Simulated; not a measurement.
zinc blende AlP, (111) cell, on its own PBE lattice.

```yaml
crystal:
  lattice:
    - [3.89495, 0.00000, 0.00000]
    - [-1.94747, 3.37312, 0.00000]
    - [0.00000, 0.00000, 9.54004]
  atoms:
    - { symbol: Al, position: [0.00000, 0.00000, 0.00000] }
    - { symbol: P, position: [0.00000, 0.00000, 0.25000] }
    - { symbol: Al, position: [0.33333, 0.66667, 0.33333] }
    - { symbol: P, position: [0.33333, 0.66667, 0.58334] }
    - { symbol: Al, position: [0.66667, 0.33333, 0.66666] }
    - { symbol: P, position: [0.66667, 0.33333, 0.91667] }
```

Levels used, each named beside its values: PBE (plane waves to 420 eV, PAW); PBE with spin-orbit coupling (plane waves to 420 eV, PAW); HSE06 (plane waves to 420 eV, PAW); HSE06 with spin-orbit coupling (plane waves to 420 eV, PAW). Geometries and values that name no level are of the first. Values not marked SOC have no spin–orbit coupling; PBE gaps are too small against experiment. Its k-point mesh 9×9×3, Fermi–Dirac width 0.01 eV. HSE06 ran on meshes of its own (6×6×2); its edges and gaps are taken over the mesh and over extra points off it, mostly where PBE has its edges.

All levels ran on one geometry.

```csv
level,mesh,gap (eV),valence edge over the mean potential (eV),conduction edge (eV)
PBE,9×9×3,1.63,2.66,4.30
HSE06,6×6×2,2.32,2.18,4.50
PBE+SOC,9×9×3,1.61,2.68,4.30
HSE06+SOC,6×6×2,2.30,2.21,4.50
```
